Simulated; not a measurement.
The reference is PbSe in the rock salt structure (space group Fm-3m, No. 225; a = 6.218 Å). Axes: x, y, z lie along the cube axes.

Method: DFT with PBE, PAW potentials and a 420 eV plane-wave cutoff, no spin-orbit coupling.

For the base:

| Quantity | Result |
|---|---|
| Smallest direct gap | 0.43 eV |
| Valley order | L along ⟨111⟩ 0.43 eV; a point along ⟨110⟩, about 0.6 Å⁻¹ from Γ 1.22 eV |

Now apply this change: a pure shear with ε_xy = ε_yx = 0.0086, atoms relaxed at fixed cell.

What does the calculation give for the energy relative to the base after the change?

The energy increases by 0.5 meV/atom.

What does the calculation give for the smallest direct gap after the change?

The smallest direct gap remains 0.43 eV.

What happens to the valley order?

The valley order (the lowest conduction-band minima on the path, energy above the VBM, named in the base's zone) becomes L along [1-11] 0.36 eV; L along [111] 0.44 eV; a point along [1-10], about 0.6 Å⁻¹ from Γ 1.11 eV; a point along [110], about 0.6 Å⁻¹ from Γ 1.26 eV (base: L along ⟨111⟩ 0.43 eV; a point along ⟨110⟩, about 0.6 Å⁻¹ from Γ 1.22 eV).

Spin-orbit coupling, missing from the scalar runs, can matter with Pb. The cells carry an imposed strain or load. No phonon test of stability was made.
